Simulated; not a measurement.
**WO₃ under load (space group R-3m): band-edge transport data**

Given:

```yaml
crystal:
  lattice:
    - [3.80277, 0.01785, 0.01785]
    - [0.01785, 3.80277, 0.01785]
    - [0.01785, 0.01785, 3.80277]
  atoms:
    - { symbol: W, position: [0.00000, 0.00000, 0.00000] }
    - { symbol: O, position: [0.00000, 0.00000, 0.50000] }
    - { symbol: O, position: [0.50000, 0.00000, 0.00000] }
    - { symbol: O, position: [0.00000, 0.50000, 0.00000] }
```

Computed with PBEsol with spin-orbit coupling, rigid bands (plane waves, PAW). Condition of this run: uniaxial stress along [111] of -2 GPa (compression positive) (the target of the relaxation). Cell: cell and atoms relaxed with PBEsol, then loaded as said.

The band gap is 0.39 eV and the electron conductivity mass (300 K, dilute) is 0.27 mₑ. The hole conductivity mass (300 K, dilute) is 1.99 mₑ. The effective density of states N_c (300 K) is 6.4e18 cm⁻³ and the effective density of states N_v (300 K) is 6.8e20 cm⁻³. The density-of-states mass, electrons comes out as 0.40 mₑ, the density-of-states mass, holes comes out as 9.0 mₑ and the Seebeck coefficient, n-type 1e19 cm⁻³, 300 K is -218 μV/K. The best n-type power factor at 300 K for τ = 10 fs (best axis; densities from 1e16 to 1e21 cm⁻³ tried, whether or not they can be reached) is 24 μW/(cm·K²) at 3e20 cm⁻³ and the Seebeck coefficient, p-type 1e19 cm⁻³, 300 K is 570 μV/K.

Rigid bands; masses and Seebeck coefficients take one relaxation time τ for all states and one kind of carrier; polarons and phonon drag are left out.

WO3 under load (space group R-3m) is not the form stable at room temperature and pressure; it is a metastable, high-pressure, high- or low-temperature or hypothetical form.
